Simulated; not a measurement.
# Worked sum: energy of one form of Ni(CN)2 over another

We look at the energy of one form of Ni(CN)2 over another. The value is E(A) − E(B), in meV per atom.

A: Ni(CN)2 (Fmm2), 5 atoms in the cell; this is a structure built by hand that this text hasn't matched to a measured one; spin state with PBE: no moments.
```
CELL_PARAMETERS angstrom
      3.39884     3.38146     0.00000
     -3.39884     0.00000    -3.44267
     -3.39884     0.00000     3.44267
ATOMIC_POSITIONS crystal
  Ni 0.00000 0.99895 0.00105
  C  0.36587 0.37264 0.99323
  N  0.60633 0.61398 0.99235
  C  0.63413 0.00677 0.62736
  N  0.39367 0.00765 0.38602
```

B: Ni(CN)2 (Amm2), 5 atoms in the cell; this is a structure built by hand that this text hasn't matched to a measured one; spin state with PBE: no moments.
```yaml
crystal:
  lattice:
    - [3.41739, 0.00000, 0.00000]
    - [0.00000, 3.37503, 3.43635]
    - [0.00000, -3.37503, 3.43635]
  atoms:
    - { symbol: Ni, position: [0.00000, 0.99856, 0.99856] }
    - { symbol: C, position: [0.00000, 0.37286, 0.00657] }
    - { symbol: N, position: [0.00000, 0.61441, 0.00761] }
    - { symbol: C, position: [0.00000, 0.00657, 0.37286] }
    - { symbol: N, position: [0.00000, 0.00761, 0.61441] }
```

Setting: static, neutral cells (PAW) whose structures rest at the PBE+D3(BJ) level. The program runs with its default PAW set. Other levels take these structures. The lattices are those relaxed with PBE+D3(BJ), so at other levels the solids can be strained, which adds to the spread. No Hubbard U is applied.

Total energies of the cells in eV, at zero smearing width. They compare only within one column; the weights balance every element.

| cell | atoms | weight | r2SCAN+D4 | LDA |
|---|---|---|---|---|
| A: Ni(CN)2 (Fmm2) | 5 | +1 | -7117.07930 | -7004.86827 |
| B: Ni(CN)2 (Amm2) | 5 | −1 | -7117.11277 | -7004.94416 |

r2SCAN+D4: (-7117.07930) − (-7117.11277) = 0.033 eV; dividing by 5 atoms gives 7 meV/atom.

LDA: (-7004.86827) − (-7004.94416) = 0.076 eV; dividing by 5 atoms gives 15 meV/atom.

What follows from the r2SCAN+D4 value: Against the thermal energy at 300 K, k_BT = 25.9 meV, the difference of 6.7 meV per atom is 0.26 k_BT. To turn the order at 1000 K, where k_BT = 86.2 meV, the higher one would need 0.078 k_B per atom more entropy.
